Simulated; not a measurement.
rock salt MgS, (110) cell, strained to LaN (held in plane at the lattice of LaN): strain +1.53 and +1.51 % in plane, -0.78 % along the normal after relaxing.

```
CELL_PARAMETERS angstrom
      3.75491     0.00000     0.00000
      0.00000     5.30921     0.00000
      0.00000     0.00000     3.66919
ATOMIC_POSITIONS crystal
  Mg 0.00000 0.00000 0.00000
  S  0.00000 0.50000 0.00000
  Mg 0.50000 0.50000 0.50000
  S  0.50000 0.00000 0.50000
```

Methods: PBE (plane waves to 420 eV, PAW); HSE06 (plane waves to 420 eV, PAW). Geometries and values that name no level are of the first. Spin–orbit coupling is left out; PBE gaps are too small against experiment. Its k-point mesh 8×6×9, Fermi–Dirac width 0.01 eV. HSE06 ran on meshes of its own (5×4×6); its edges and gaps are taken over the mesh and over extra points off it, mostly where PBE has its edges.

All levels ran on one geometry.

| level | mesh | gap (eV) | valence edge over the mean potential (eV) | conduction edge (eV) |
|---|---|---|---|---|
| PBE | 8×6×9 | 2.60 | 3.33 | 5.93 |
| HSE06 | 5×4×6 | 3.61 | 2.67 | 6.27 |
